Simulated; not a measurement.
## What uniaxial strain ε_yy = +0.30 % does to ZnCu2SnSe4

Base system: ZnCu2SnSe4 (space group I-4, No. 82; a = 5.764 Å, c = 11.526 Å). Axes: x, y, z lie along a, b, c of the conventional cell.

One thing is altered: the cell is stretched by 0.30 % along y with no lateral relaxation; the atoms relax in the strained cell.

All numbers come from DFT with PBE, PAW potentials and a 420 eV plane-wave cutoff, no spin-orbit coupling, earlier PAW set. Settings: 8×8×8 k-points, 0.05 eV Fermi–Dirac smearing.

| quantity | base | changed | shift |
|---|---|---|---|
| volume per atom | 23.93 Å³ | 24.00 Å³ | +0.07 Å³ |
| space group | I-4 (No. 82) | C2 (No. 5) | – |
| shortest interatomic distance | 2.433 Å | 2.435 Å | +0.0026 Å |
| energy relative to the base (free energy F) | 0 meV/atom | +0.1 meV/atom | +0.1 meV/atom |
| pressure (mean of the normal stresses, compression positive) | 0.0 GPa | -0.2 GPa | -0.2 GPa |
| band gap | zero | zero | – |
| valley order (the lowest conduction-band minima on the path, energy above the VBM, named in the base's zone) | Γ 0.03 eV; X (0, 0, 1/2) 0.13 eV; M (1/2, 1/2, 1/2) 0.84 eV | Γ 0.03 eV; X (0, 0, 1/2) 0.13 eV; X (1/2, 1/2, 0) 0.13 eV; M (1/2, 1/2, 1/2) 0.83 eV | – |
| stress (xx, yy, zz, yz, xz, xy; compression positive) (rough) | – | (-0.1, -0.2, -0.1, 0.0, 0.0, 0.0) GPa | – |

Without a gap, meshes like the base's 8×8×8 leave anisotropic stresses uncertain by several tenths of a GPa, and small strain energies with them. No phonon test of stability was made. The final runs are not spin-polarised. Gaps under 0.05 eV, about the width of the smearing, are given as zero. The zero or small gap of ZnCu2SnSe4 can change with the level of theory.
